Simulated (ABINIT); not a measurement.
# Several settings converged on a (100) slab of LiI (cut from a parent of space group no. 225; 4 atoms in the cell)

```
LiI
1.0
    4.27807     0.00000     0.00000
   -4.27807     4.27807     0.00000
    0.00000     0.00000    17.02501
I Li
2 2
Direct
  0.00000   0.00000   0.41116
  0.00000   0.50000   0.58884
  0.00000   0.00000   0.58884
  0.00000   0.50000   0.41116
```

Base method: PBE, PAW (JTH v2.0 PBE PAW) (plane waves; ABINIT).

Base settings: pseudos = [I.GGA_PBE-JTH.xml, Li.GGA_PBE-JTH.xml]; ecut = 20 Ha; pawecutdg = 40 Ha; occopt = 3; tsmear = 0.05 eV; ngkpt = 4 4 1; nshiftk = 1; shiftk = 0 0 0; potentials = JTH v2.0 PBE PAW; nband = 15.

The count of work is k-points × plane waves × bands × iterations; it is no time. Core times come from one kind of shared machine, to one figure; runs under 30 s give none.

**The vacuum**

The mesh stays at the base's, so the ladder's end is converged at best in this setting alone.

Only quantities that move along the ladder and can be compared are tabulated.

These are the values that this program gave, and no reference: the one-centre exchange-correlation terms come from a truncated expansion.

| vacuum between outermost atoms (Å) | free energy less the last step's (meV/atom) | largest difference of a force vector from the last step's (eV/Å) | gap on the mesh (eV) | count of work / last | core time / last (rough) |
|---|---|---|---|---|---|
| 3.0 | -129.33 | 0.290 | 4.222 | 0.11 | – |
| 4.0 | -53.16 | 0.156 | 3.803 | 0.16 | – |
| 5.0 | -14.74 | 0.040 | 3.726 | 0.18 | – |
| 6.0 | -3.66 | 0.010 | 3.748 | 0.21 | 0.3 |
| 7.0 | -0.74 | 0.001 | 3.802 | 0.25 | – |
| 8.0 | -0.09 | 0.001 | 3.872 | 0.32 | – |
| 10.0 | 0.00 | 0.001 | 3.977 | 0.40 | 0.5 |
| 14.0 | -0.01 | 0.002 | 4.025 | 0.60 | 0.6 |
| 20.0 | 0.00 | 0.000 | 4.030 | 1.0 | 1 |

Smallest vacuum between outermost atoms (Å) that holds the forces within 0.02 eV/Å of the last step, with all finer ones: 6.0, at 0.21 of the last step's count of work and about 0.3 of the last step's time; the step before is off by 0.040 eV/Å.

Smallest vacuum between outermost atoms (Å) that holds the free energy within 0.5 meV/atom of the last step, with all finer ones: 8.0, at 0.32 of the last step's count of work; the step before is off by 0.74 meV/atom.

Smallest vacuum between outermost atoms (Å) that holds the gap on the mesh within 0.01 eV of the last step, with all finer ones: 14.0; the step before is off by 0.052 eV.

**The k-point mesh**

Only quantities that move along the ladder and can be compared are tabulated.

These are the values that this program gave, and no reference: the one-centre exchange-correlation terms come from a truncated expansion.

```csv
ngkpt,free energy less the last step's (meV/atom),largest difference of a force vector from the last step's (eV/Å),gap on the mesh (eV),count of work / last,core time / last (rough)
2 2 1,133.25,0.146,3.997,0.023,0.05
3 3 1,18.69,0.013,3.982,0.043,0.08
4 4 1,3.19,0.004,4.025,0.091,0.09
5 5 1,0.63,0.001,3.998,0.091,0.2
7 7 1,0.03,0.000,4.009,0.15,0.2
9 9 1,0.00,0.000,3.997,0.23,0.3
13 13 1,0.00,0.000,3.995,0.42,0.4
17 17 1,0.00,0.000,3.993,0.68,0.6
20 20 1,0.00,0.000,3.994,1.0,1
```

Coarsest ngkpt that holds the forces within 0.02 eV/Å of the last step, with all finer ones: 3 3 1, at 0.043 of the last step's count of work and about 0.08 of the last step's time; the step before is off by 0.15 eV/Å.

Coarsest ngkpt that holds the free energy within 2 meV/atom of the last step, with all finer ones: 5 5 1, at 0.091 of the last step's count of work and about 0.2 of the last step's time; the step before is off by 3.2 meV/atom.

The gap on the mesh jumps up and down from mesh to mesh; it is no smooth measure of convergence.

**The plane-wave cutoff**

Moved along: pawecutdg.

The mesh stays at the base's, so the ladder's end is converged at best in this setting alone.

Only quantities that move along the ladder and can be compared are tabulated.

These are the values that this program gave, and no reference: the one-centre exchange-correlation terms come from a truncated expansion.

| ecut | free energy less the last step's (meV/atom) | largest difference of a force vector from the last step's (eV/Å) | count of work / last | core time / last (rough) |
|---|---|---|---|---|
| 10 Ha | 125.95 | 0.003 | 0.17 | 0.2 |
| 12 Ha | 28.04 | 0.009 | 0.23 | 0.2 |
| 14 Ha | 18.78 | 0.005 | 0.29 | 0.2 |
| 17 Ha | 16.88 | 0.001 | 0.38 | 0.3 |
| 20 Ha | 10.54 | 0.001 | 0.49 | 0.4 |
| 24 Ha | 3.18 | 0.000 | 0.64 | 0.7 |
| 30 Ha | 0.00 | 0.000 | 1.0 | 1 |

Coarsest ecut that holds the forces within 0.005 eV/Å of the last step, with all finer ones: 14 Ha, at 0.29 of the last step's count of work and about 0.2 of the last step's time; the step before is off by 0.009 eV/Å.

Coarsest ecut that holds the free energy within 5 meV/atom: not settled: the last two steps still differ by 3.2 meV/atom, over half the tolerance, so the ladder does not show it.

On the base run: the starting cell has typed, rounded lattice constants, without a prior relaxation at this level. The slab is cut from that crystal, and its faces are unrelaxed. Its lattice was rescaled by up to half a per cent. Spin-orbit coupling is off. Spin polarisation is off, though cut faces can carry moments; a gap of a slab can lie between surface states.

Left out of this page: 2 runs of the series failed or unconverged; 1 run of the series with a known weakness of the program.
